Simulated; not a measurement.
A computed series for CdI2: response to strain

Take CdI₂ in the CdI2 type structure (space group P-3m1, No. 164; layered, stacked along the Cartesian z axis) as the base.

```
CdI2
1.0
    4.24216     0.00000     0.00000
   -2.12108     3.67382     0.00000
    0.00000     0.00000     6.82248
Cd I
1 2
Cartesian
  0.00000   0.00000   0.00000
  0.00000   2.44921   1.73015
  2.12108   1.22461   5.09233
```

Cartesian axes are those of the cell as printed.

Strains are applied to the cell and any free atomic positions relax.

Level of theory: DFT with PBE-D3(BJ), PAW potentials and a 420 eV plane-wave cutoff, without spin-orbit coupling.

Notes on the quantities. energy relative to the base: free energy F.

```csv
uniaxial strain ε_zz (%),energy relative to the base (meV/atom)
0,0.0
0.5,0.1
1,?
1.5,0.5
2,0.8
2.5,1.3
3,1.8
```

Task: Fit ΔE = Aε² + Bε³ (ε in %) to the rows shown and predict the withheld row.

Result: Least squares on the printed values gives A = 0.228 and B = -0.0091 meV/atom (largest residual 0.0 meV/atom); this predicts 0.2 meV/atom, and the run gives 0.2 meV/atom, in agreement.

No phonon test of stability was made.
